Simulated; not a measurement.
Starting structure for O on the 1x1 (101) surface of anatase TiO2 (cut with top plane O), one in a 1x1 cell, started at the site 'top O'.

Host crystal: anatase TiO2, with a band gap (PBE, scalar-relativistic without spin-orbit coupling).

```yaml
crystal:
  lattice:
    - [3.79876, 0.00000, 0.00000]
    - [1.89938, 5.20899, 0.00000]
    - [0.00000, 0.00000, 28.50000]
  atoms:
    - { symbol: O, position: [0.28178, 0.43645, 0.33526] }
    - { symbol: Ti, position: [0.12857, 0.74287, 0.36727] }
    - { symbol: O, position: [0.57796, 0.84409, 0.35911] }
    - { symbol: O, position: [0.93655, 0.12690, 0.38395] }
    - { symbol: Ti, position: [0.39781, 0.20438, 0.38398] }
    - { symbol: O, position: [0.22206, 0.55589, 0.41952] }
    - { symbol: O, position: [0.43855, 0.12291, 0.45736] }
    - { symbol: Ti, position: [0.27042, 0.45918, 0.48977] }
    - { symbol: O, position: [0.73016, 0.53967, 0.49123] }
    - { symbol: O, position: [0.08491, 0.83018, 0.50877] }
    - { symbol: Ti, position: [0.54466, 0.91067, 0.51023] }
    - { symbol: O, position: [0.37653, 0.24694, 0.54264] }
    - { symbol: O, position: [0.59302, 0.81396, 0.58048] }
    - { symbol: Ti, position: [0.41727, 0.16547, 0.61602] }
    - { symbol: O, position: [0.87852, 0.24295, 0.61605] }
    - { symbol: O, position: [0.23712, 0.52576, 0.64089] }
    - { symbol: Ti, position: [0.68651, 0.62698, 0.63273] }
    - { symbol: O, position: [0.53330, 0.93341, 0.66474] }
    - { symbol: O, position: [0.53330, 0.93341, 0.71176] }
```

All values below come from PBE (plane waves to 420 eV, PAW).

Model: 19-atom slab, 9.4 Å thick at the start under the adsorbate (thin: gaps and levels are the slab's own), 6x4x1 mesh, Fermi-Dirac 0.01 eV, dipole correction, 7 atoms held, the rest relaxed; held to the part of the start's symmetry that mesh and held atoms allow; spin-polarised, no spin-orbit, no U, no dispersion correction. Held atoms (counted from 1): 1, 2, 3, 4, 5, 6, 7.

**Question.** Which atoms move most when this structure relaxes, how far, and what energy is gained?

**Answer.** the energy falls by 1.79 eV; the adsorbate paired with a surface O atom. The run ends with a moment of 0.0 μB a cell. At the end it is bonded to O + Ti. In PBE it is, or lies within 0.03 eV of, the lowest of the starts that converged. Moves over a fifth of the largest (Å, atoms counted from 1):

```csv
atom,Δx,Δy,Δz
O19,0.00,-0.96,-0.49
O18,0.00,0.24,0.11
O16,0.00,0.04,-0.23
```

Path of the relaxation:

```csv
step,E − E_final (eV),largest force component (eV/Å)
1,1.790,2.433
3,1.559,0.266
5,1.353,1.078
7,0.749,1.410
8,0.401,1.322
10,0.060,1.227
13,0.001,0.132
15,0.000,0.009
```
